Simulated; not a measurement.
**PBE-D3(BJ) against r2SCAN+rVV10: PbI2, biaxial strain −4.40 %, plane normal [001], relaxed out of plane**

Consider PbI2 in the CdI2 type structure (space group P-3m1, No. 164; a = 4.559 Å, c = 6.973 Å). Axes: x lies along a and z along c of the hexagonal cell.

(Cell as relaxed with PBE-D3(BJ).)

Levels (PAW, earlier PAW set): PBE-D3(BJ) (420 eV, no SOC); r2SCAN+rVV10 (500 eV, without spin-orbit coupling).

Each level relaxes its own structure.

| base | PBE-D3(BJ) | r2SCAN+rVV10 |
|---|---|---|
| volume per atom | 41.84 Å³ | 42.36 Å³ |
| lattice parameter a | 4.559 Å | 4.560 Å |
| band gap | 2.19 eV | 2.59 eV |

The change: biaxial strain −4.40 %, plane normal [001], relaxed out of plane (Cartesian); in-plane vectors clamped, the third vector and the atoms free.

```tsv
quantity	PBE-D3(BJ)	r2SCAN+rVV10
hole mass	0.36 mₑ along k, 0.86 mₑ across (at A)	…
out-of-plane strain	+4.24 %	…
electron mass	0.73 mₑ along k, 0.22 mₑ across (at A)	…
mean in-plane stress (compression positive)	+1.3 GPa	…
```

### Question
What does r2SCAN+rVV10 give?

### Answer

- hole mass, r2SCAN+rVV10: 0.38 mₑ along k, 1.2 mₑ across (at A)
- out-of-plane strain, r2SCAN+rVV10: +3.99 %
- electron mass, r2SCAN+rVV10: 0.90 mₑ along k, 0.23 mₑ across (at A)
- mean in-plane stress (compression positive), r2SCAN+rVV10: +1.5 GPa

PBE-D3(BJ)'s out-of-plane strain lies 0.25 % above r2SCAN+rVV10's; PBE-D3(BJ)'s in-plane stress lies 0.14 GPa below r2SCAN+rVV10's. Neither level is exact; r2SCAN+rVV10 is the comparison here, not a measurement.

Spin-orbit coupling, missing from the scalar runs, can matter with I and Pb. Effective masses come from finite differences of ±0.01 Å⁻¹. Along k means along the line from Γ to the band edge. Stability against distortions was not tested.
